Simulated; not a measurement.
## Mg2Ge: isotropic strain −2.50 %

Consider Mg₂Ge in the anti-fluorite structure (space group Fm-3m, No. 225; a = 6.286 Å).

Perturbation: every lattice vector is shortened by 2.50 %; the atoms relax in the strained cell.

Calculations: Kohn–Sham DFT with the LDA functional, run with PAW and 420 eV plane waves, no spin-orbit coupling. Γ-centred 13×13×13 mesh, Fermi–Dirac width 0.05 eV.

The space group stays Fm-3m (No. 225) and the shortest interatomic distance shrinks by 0.068 Å (2.722 Å → 2.654 Å). The energy increases by 22 meV/atom and the pressure goes from zero to 5.0 GPa. The band gap falls below 0.05 eV and counts as zero (base: 0.10 eV). The valley order (the lowest conduction-band minima on the path, energy above the VBM, named in the base's zone) stays the same, while the energies shift from X along ⟨100⟩ 0.10 eV; L along ⟨111⟩ 1.10 eV; Γ 1.16 eV to X along ⟨100⟩ 0.03 eV; L along ⟨111⟩ 1.44 eV; Γ 1.61 eV.

Stability against distortions was not tested. All final runs are without spin polarisation. Gaps under 0.05 eV, about the width of the smearing, are given as zero. A zero or small gap of Mg2Ge can be the functional's error rather than a property of the material.
